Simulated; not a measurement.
Consider Mg in the hcp (Mg type) structure (space group P6_3/mmc, No. 194; relaxed with 0.1 eV smearing).

```xyz
2
Lattice="3.1952 0.0000 0.0000 -1.5976 2.7671 0.0000 0.0000 0.0000 5.1966" Properties=species:S:1:pos:R:3 pbc="T T T"
Mg     1.5976     0.9224     3.8974
Mg     0.0000     1.8448     1.2991
```

Cartesian axes are those of the cell as printed.

All numbers come from PBE/PAW, no spin-orbit coupling.

It is then changed as follows: biaxial strain +1.00 %, plane normal [001], relaxed out of plane (Cartesian); in-plane vectors clamped, the third vector and the atoms free.

**Question.** How does this affect the out-of-plane strain?

**Answer.** The out-of-plane strain is -0.63 %.

**Question.** What does the calculation give for the in-plane stress after the change?

**Answer.** The mean in-plane stress (compression positive) amounts to -0.7 GPa.

Whether these cells are dynamically stable was not tested.
